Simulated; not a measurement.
A periodic cell of Zr (hcp) whose third vector is tilted, so that it holds one planar fault; atoms relaxed along the normal.

```
Zr
1.0
    3.23083     0.00000     0.00000
    1.61542     5.88524     0.00000
   -1.34618    -2.09612    14.76927
Zr
12
Direct
  0.89970   0.97467   0.92887
  0.36115   0.33698   0.07113
  0.63623   0.80863   0.09730
  0.01373   0.17003   0.23699
  0.28911   0.64211   0.26440
  0.66637   0.00314   0.40305
  0.94180   0.47532   0.43069
  0.31905   0.83633   0.56931
  0.59448   0.30850   0.59695
  0.97174   0.66953   0.73560
  0.24711   0.14162   0.76301
  0.62462   0.50302   0.90270
```

k-points: Γ-centred 13×7×3 mesh; occupations: Fermi-Dirac, 0.10 eV; spin polarisation not allowed. Scalar-relativistic, no spin-orbit coupling.

**Question.** By how much is the crystal slipped, and what fault energy does PBE run with an electronic-structure code give against the unslipped cell?

**Answer.** On the pyramidal I {10-11} plane the upper crystal moved by 1/12 of 1/3<11-20>, a shift of (0.27, 0.00) Å; the fault energy is 65 mJ/m² at the held height of the stack.
